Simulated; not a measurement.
```xyz
16
Lattice="-3.8731 -0.0003 -6.4003 3.8731 -0.0003 -6.4003 3.8731 -6.7090 -0.0003" Properties=species:S:1:pos:R:3 pbc="T T T"
Si     1.9334    -1.1132    -5.9982
Si    -1.9334    -1.1132    -5.9982
Si     3.8731    -4.4800    -5.9892
Ge     0.0000    -4.4728    -6.0043
Si     0.0000    -2.2048    -6.8192
Si     3.8731    -2.2363    -6.7604
Si     1.9615    -5.6056    -6.8169
Si     5.7848    -5.6056    -6.8169
Si     0.0000    -2.2321    -9.2084
Ge     0.0000    -2.2347    -2.7841
Si     1.9382    -5.5964    -9.1985
Si     1.9349    -5.5961    -2.7983
Si     1.9575    -1.1041    -3.6167
Si     1.9157    -1.1044   -10.0170
Si     3.8731    -4.4758    -3.5978
Si     3.8731    -4.5017    -9.9830
```

The mixing enthalpy is taken against the end members in the hexagonal diamond (lonsdaleite) type (which need not be the stable form of every end member), relaxed in the same cell and mesh.

Values marked by level come from PBE (plane waves to 420 eV, PAW); PBE with spin-orbit coupling (plane waves to 420 eV, PAW); HSE06 (plane waves to 420 eV, PAW). Geometries and values that name no level are of the first. Values not marked SOC have no spin–orbit coupling; PBE gaps are too small against experiment. Its k-point mesh 4×4×4, Fermi–Dirac width 0.01 eV. HSE06 ran on meshes of its own (3×3×3); its edges and gaps are taken over the mesh and over extra points off it, mostly where PBE has its edges.

Give the composition and order of this alloy cell, and its volume, bond lengths, mixing enthalpy and gap.

A 16-atom cell of (Si,Ge) started in the hexagonal diamond (lonsdaleite) structure, site fractions Si 0.875, Ge 0.125, short-range order -0.14 among the nearest mixed sites of the first mixed sublattice (0 is random, a negative value favours unlike neighbours), space group Cm at the end.
```
Property                                                                                               Result
----------------------------------------------------------  -------------------------------------------------
volume per atom                                                                                      20.79 Å³
Si–Si bonds (within 1.22 times the sum of covalent radii)        2.372 Å on average, from 2.357 to 2.391 (24)
Ge–Si bonds (within 1.22 times the sum of covalent radii)         2.411 Å on average, from 2.403 to 2.424 (8)
mixing enthalpy per site of the mixed sublattice                                                        7 meV
departure of the mean lattice parameter from Vegard's line  under 0.15 %, inside the noise of the relaxations
PBE gap over the mesh and listed points off it                                                        0.33 eV
HSE06 gap (3×3×3 mesh and points off it)                                                              0.88 eV
PBE+SOC gap over the mesh and listed points off it                                                    0.31 eV
```
